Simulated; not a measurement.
Consider CdS in the zinc blende structure (space group F-43m, No. 216).

Levels (PAW): PBEsol (420 eV, scalar-relativistic without spin-orbit coupling); r2SCAN (500 eV, no SOC); HSE06 (420 eV, no spin-orbit coupling).

Levels that relaxed their own cell: PBEsol.

Measured: band gap 2.48 eV (0 K or low temperature; as listed in arXiv:1206.3780); lattice parameter a 5.832 Å (room temperature; as listed in arXiv:1206.3780).

Knowing the measured values, estimate what each level computes.


```tsv
level	band gap	lattice parameter a
PBEsol	1.01 eV	5.824 Å
r2SCAN	1.61 eV	–
HSE06	2.17 eV	–
```

Computed minus measured — band gap: PBEsol -1.47 eV, r2SCAN -0.87 eV, HSE06 -0.31 eV (closest: HSE06); lattice parameter a: PBEsol -0.1 %. Measured values not marked as corrected hold thermal and zero-point effects that the static-lattice runs lack. A measured gap can be an optical one, lowered by exciton binding. Levels without spin-orbit coupling miss its lowering of the gap, often about a third of the valence-band splitting.

Single points use the geometry relaxed with PBEsol. Whether these cells are dynamically stable was not tested.
